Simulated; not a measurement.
Start of a relaxation of Ru (hexagonal close-packed start, 20-atom cell):

```yaml
crystal:
  lattice:
    - [0.00000, -4.69010, 4.26810]
    - [2.70783, 4.69010, 4.26810]
    - [-5.41566, 0.00000, 4.26810]
  atoms:
    - { symbol: Ru, position: [0.70000, 0.53333, 0.01667] }
    - { symbol: Ru, position: [0.50000, 0.33333, 0.41667] }
    - { symbol: Ru, position: [0.10000, 0.43333, 0.71667] }
    - { symbol: Ru, position: [0.50000, 0.83333, 0.91667] }
    - { symbol: Ru, position: [0.90000, 0.23333, 0.11667] }
    - { symbol: Ru, position: [0.30000, 0.63333, 0.31667] }
    - { symbol: Ru, position: [0.70000, 0.03333, 0.51667] }
    - { symbol: Ru, position: [0.90000, 0.73333, 0.61667] }
    - { symbol: Ru, position: [0.30000, 0.13333, 0.81667] }
    - { symbol: Ru, position: [0.10000, 0.93333, 0.21667] }
    - { symbol: Ru, position: [0.10000, 0.76667, 0.88333] }
    - { symbol: Ru, position: [0.90000, 0.56667, 0.28333] }
    - { symbol: Ru, position: [0.50000, 0.66667, 0.58333] }
    - { symbol: Ru, position: [0.90000, 0.06667, 0.78333] }
    - { symbol: Ru, position: [0.30000, 0.46667, 0.98333] }
    - { symbol: Ru, position: [0.70000, 0.86667, 0.18333] }
    - { symbol: Ru, position: [0.10000, 0.26667, 0.38333] }
    - { symbol: Ru, position: [0.30000, 0.96667, 0.48333] }
    - { symbol: Ru, position: [0.70000, 0.36667, 0.68333] }
    - { symbol: Ru, position: [0.50000, 0.16667, 0.08333] }
```

These are PBE (plane waves to 420 eV, PAW) values and carry that method's errors. No spin–orbit coupling; the runs are not spin-polarised. Its k-point mesh 6×5×5, Fermi–Dirac width 0.05 eV.

Held fixed: nothing of the cell; free forces relaxed under 0.03 eV/Å.

### Question
What does it relax into, and how much energy is released?

### Answer
The energy falls by 0.069 eV, and the end has space group P6_3/mmc, as the start had, within a small tolerance: the cell mainly expands a little and stays hexagonal close-packed.

```yaml
crystal:
  lattice:
    - [-0.00047, -4.71420, 4.29120]
    - [2.72167, 4.71599, 4.29287]
    - [-5.44299, 0.00039, 4.29222]
  atoms:
    - { symbol: Ru, position: [0.69999, 0.53325, 0.01678] }
    - { symbol: Ru, position: [0.49999, 0.33325, 0.41678] }
    - { symbol: Ru, position: [0.09999, 0.43325, 0.71678] }
    - { symbol: Ru, position: [0.49999, 0.83325, 0.91678] }
    - { symbol: Ru, position: [0.89999, 0.23325, 0.11678] }
    - { symbol: Ru, position: [0.29999, 0.63325, 0.31678] }
    - { symbol: Ru, position: [0.69999, 0.03325, 0.51678] }
    - { symbol: Ru, position: [0.89999, 0.73325, 0.61678] }
    - { symbol: Ru, position: [0.29999, 0.13325, 0.81678] }
    - { symbol: Ru, position: [0.09999, 0.93325, 0.21678] }
    - { symbol: Ru, position: [0.10001, 0.76675, 0.88322] }
    - { symbol: Ru, position: [0.90001, 0.56675, 0.28322] }
    - { symbol: Ru, position: [0.50001, 0.66675, 0.58322] }
    - { symbol: Ru, position: [0.90001, 0.06675, 0.78322] }
    - { symbol: Ru, position: [0.30001, 0.46675, 0.98322] }
    - { symbol: Ru, position: [0.70001, 0.86675, 0.18322] }
    - { symbol: Ru, position: [0.10001, 0.26675, 0.38322] }
    - { symbol: Ru, position: [0.30001, 0.96675, 0.48322] }
    - { symbol: Ru, position: [0.70001, 0.36675, 0.68322] }
    - { symbol: Ru, position: [0.50001, 0.16675, 0.08322] }
```
